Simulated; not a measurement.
**A computed series for Fe: alloy series**

The parent structure is Fe in the bcc (W type) structure (space group Im-3m, No. 229; a = 2.7870 Å; ferromagnetic).

The other end (x = 1) is Be in the bcc (W type) structure (space group Im-3m, No. 229; a model cell, its experimental status unchecked): 7.74 Å³/atom, gap zero; this end may not be an ambient phase.

Be replaces a fraction x of Fe; each row is one arrangement (x, atoms in the cell, starting space group or random), fully relaxed. The x = 0.5 cell started on bcc sites but relaxed well away from them, towards a close-packed arrangement, so it doesn't simply continue the bcc series.

The values are results of plane-wave PAW DFT at the PBEsol level (unnamed code 420 eV), scalar-relativistic without spin-orbit coupling, not measurements.

Notes on the quantities. deviation of the volume from the linear: Vegard-type) interpolation.

| case | shortest interatomic distance | deviation of the volume from the linear | largest site moment |
|---|---|---|---|
| base | 2.414 Å | – | 2.12 μB |
| x(Be) = 0.25, 4 atoms, P4/mmm | 2.310 Å | +0.4 % | 2.23 μB |
| x(Be) = 0.25, 4 atoms, R-3m | 2.357 Å | +0.8 % | 1.99 μB |
| x(Be) = 0.333, 3 atoms, P-3m1 | 2.329 Å | +0.6 % | 1.94 μB |
| x(Be) = 0.5, 4 atoms, P2_1/m | (withheld) | (withheld) | (withheld) |

Task: What belongs in the blanks?

Result: 
- x(Be) = 0.5, 4 atoms, P2_1/m, shortest interatomic distance: 2.198 Å
- x(Be) = 0.5, 4 atoms, P2_1/m, deviation of the volume from the linear: -1.6 %
- x(Be) = 0.5, 4 atoms, P2_1/m, largest site moment: 1.80 μB

The magnetic state is the one reached from the starting moments; the real material's order can differ, and small cells can't hold many antiferromagnetic ones. Each cell is one ordered arrangement of few atoms, which overstates ordering effects compared with a random alloy. No phonon test of stability was made. The base started in Fmmm and relaxed to Im-3m at this level. This is not the structure that Be has at room temperature and ambient pressure.
